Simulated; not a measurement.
Consider ZnGeP2 in the chalcopyrite structure (space group I-42d, No. 122).

```xyz
8
Lattice="-2.7121 2.7121 5.3547 2.7121 -2.7121 5.3547 2.7121 2.7121 -5.3547" Properties=species:S:1:pos:R:3 pbc="T T T"
Zn     0.0000     2.7121     2.6774
Zn     0.0000     0.0000     0.0000
Ge     2.7121     0.0000     2.6774
Ge     0.0000     0.0000     5.3547
P      1.3560     1.3651    -1.3387
P      1.3560     1.3470     4.0160
P      4.0591     1.3560     1.3387
P     -1.3470     1.3560     6.6934
```

All numbers come from Kohn–Sham DFT with the PBEsol functional, run with PAW and 420 eV plane waves, scalar-relativistic without spin-orbit coupling.

Base values:

The pressure is 0.00 GPa.

Perturbation: the cell is scaled by 0.9893 in all directions; the atoms relax in the strained cell.

Problem. Predict the new pressure.

Solution. The pressure (mean of the normal stresses, compression positive) goes from zero to 2.90 GPa.

Problem. How does this affect the mean gap deformation potential ΔEg/Δln V?

Solution. The mean gap deformation potential ΔEg/Δln V amounts to +1.5 eV.

Whether these cells are dynamically stable was not tested.
